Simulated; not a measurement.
# C: thickness series

Base system: C (rhombohedral graphite, space group R-3m, No. 166; a = 2.4551 Å, c = 10.0466 Å (hexagonal axes); layered, stacked along the Cartesian z axis).

Free-standing slabs (2 atom(s) a layer) normal to the stacking axis with 15 Å of vacuum; in-plane cell relaxed.

Computed with an electronic-structure code, r2SCAN+rVV10, PAW, cutoff 500 eV, spin-orbit coupling left out, earlier PAW set.

```tsv
change	shortest interatomic distance	thickness between the outermost nuclei
base	1.417 Å	–
1 layer	1.417 Å	–
2 layers	1.417 Å	3.35 Å
3 layers	1.418 Å	6.72 Å
4 layers	1.418 Å	10.05 Å
```

The slabs started from the bulk geometry. With one and two layers the forces and stress were already small enough that nothing moved, so the two-layer thickness is the bulk layer spacing. The change in the last digit of the shortest distance and the slightly wider spacing at three layers lie within the tolerance of the relaxation and show no trend with thickness.

Stability against distortions was not tested. The base started in C2/m and relaxed to R-3m at this level.
